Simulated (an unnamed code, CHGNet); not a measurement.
LaBr3 (P6₃/m, No. 176), volume per atom

Reference value: 30.98 Å³/atom (measured, temperature not stated, no zero-point or thermal correction, from a published cell, pressure not stated; literature value).

```tsv
level (code)	value (Å³/atom)	difference (%)
CHGNet-r²SCAN	32.02	+3.4
LDA (unnamed code)	29.05	-6.2
PBE (unnamed code)	32.33	+4.4
PBEsol+SOC (unnamed code)	30.26	-2.3
PBEsol-D3(BJ) (unnamed code)	28.73	-7.3
rVV10 (unnamed code)	31.63	+2.1
r²SCAN (unnamed code)	31.85	+2.8
```

The levels aren't ranked against this reference (sources at odds).

The reference isn't brought to a static lattice, while the calculations are for one, so the differences are not the levels' errors alone. A static lattice is as a rule a little smaller than the measured one.  Cutoffs differ between the levels. The unnamed code's density-functional and Hartree–Fock values are scalar-relativistic unless marked +SOC, with PAW data made under PBE.

Machine-learned potentials (CHGNet-r²SCAN) are trained on DFT data: a solid inside that data is no test of them.

Differences are worked out from the printed values.

The unnamed code is an electronic-structure program.
